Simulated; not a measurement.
For rock-salt LaN, PBEsol (plane waves, PAW) gives:

- lattice constant a: 5.251 Å
- band gap: 0.00 eV

Question: What does r²SCAN+rVV10 (PAW) give for the same quantities?

Answer: 
- lattice constant a: 5.289 Å (grows by 0.7 %)
- band gap: 0.12 eV (increases by 0.12 eV)

Changes are worked out from the printed values.

Unless a cell is named, each level is at its own relaxed cell (PBEsol 18.10, r²SCAN+rVV10 18.49 Å³/atom).

Levels without +SOC have no spin–orbit coupling; where heavier elements are present it shifts gaps, mostly down, and can invert bands. A gap of zero means that the bands touch or overlap. Density-functional gaps are differences of (generalised) Kohn–Sham levels.

The program's density-functional and Hartree–Fock values are scalar-relativistic unless marked +SOC, with PAW data made under PBE.
